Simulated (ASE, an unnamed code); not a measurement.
One thermal frame of Al2Pt, cell Al64Pt32, first heated far above this temperature, then brought to it, at a temperature that wasn't checked against the liquidus, so perhaps supercooled [in the CHGNet run: it was liquid; mean temperature 1722 K (target 1810 K); density 7.52 g/cm³, volume +7 % from the start crystal's], 1810 K, computed in the unnamed code (plane waves, PAW) at several levels on the same positions and k-sampling (one point, (1/4, 1/4, 1/4)); no spin polarisation or spin-orbit coupling.

The frame comes from MD with CHGNet (ASE). The base level is PBE (cutoff 420 eV), whose static pressure on this k-sampling is 0.0 GPa. On the run's last frame a denser k-mesh moved the forces by 0.042 eV/Å rms, the static pressure by -0.04 GPa and the free energy by -5 meV/atom, which is about how far such values are converged. That check is the base level's. Differences between levels on one k-sampling err less than the absolute values. Cutoffs of the other levels: 500 eV for r2SCAN, the files' default (420 eV for most) otherwise. Volume per atom 18.33 Å³.

| level | static pressure less the base's (GPa) | rms force change from the base (eV/Å) | cost |
|---|---|---|---|
| PBE | 0 | 0 | (base) |
| r2SCAN | ___ | 0.08 | around 10 core-minutes (rough) |
| PBEsol | ___ | ___ | roughly 2.8 core-minutes |
| LDA | ___ | 0.15 | around 2.7 core-minutes (rough) |

What belongs in the gaps?


- r2SCAN, static pressure less the base's (GPa): -2.7
- PBEsol, static pressure less the base's (GPa): -3.2
- PBEsol, rms force change from the base (eV/Å): 0.07
- LDA, static pressure less the base's (GPa): -5.6

The unnamed code is an electronic-structure program.
